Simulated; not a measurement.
Si on the B site + N vacancy (Si_B+V_N) in zinc-blende BN (start: the B site; N 1.57 Å away; 64-site cell, 2×2×2 shifted sampling). Method: PBE, PAW (plane waves to 420 eV). Total energies of the localised charge states, counted from that of charge +2, and their image corrections (point charge with alignment); the host's valence-band maximum lies at 11.049 eV on the cells' energy zero and its gap is 4.46 eV.

| charge | moment (μB) | E − E(first) (eV) | correction (eV) |
|---|---|---|---|
| +2 | not spin-polarised | 0.000 | 1.199 |
| +1 | 1.0 | 13.775 | 0.294 |
| 0 | 2.0 | 27.258 | 0.000 |
| −1 | 1.0 | 41.016 | 0.353 |

Question: Derive the transition levels above the valence-band maximum and say which of them are thermodynamic.

Answer: A level is the Fermi energy at which two charges have equal formation energy: ε(q/q′) = [E(q′) + corr(q′) − E(q) − corr(q)] / (q − q′) − E_VBM.
ε(+2/+1) = [(13.775 + 0.294) − (0.000 + 1.199)] / 1 − 11.049 = 1.82 eV
ε(+1/0) = [(27.258 + 0.000) − (13.775 + 0.294)] / 1 − 11.049 = 2.14 eV
ε(0/−1) = [(41.016 + 0.353) − (27.258 + 0.000)] / 1 − 11.049 = 3.06 eV
Thermodynamic levels at least 0.1 eV inside the gap: (+2/+1) at 1.82 eV; (+1/0) at 2.14 eV; (0/−1) at 3.06 eV. Corrections reach 1.20 eV, so the outer levels may be off by several tenths of an eV. Charges with a result: +2, +1, 0, −1. Others weren't obtained, and one of them could lie lower, also by skipping a charge. The geometries come from one start.
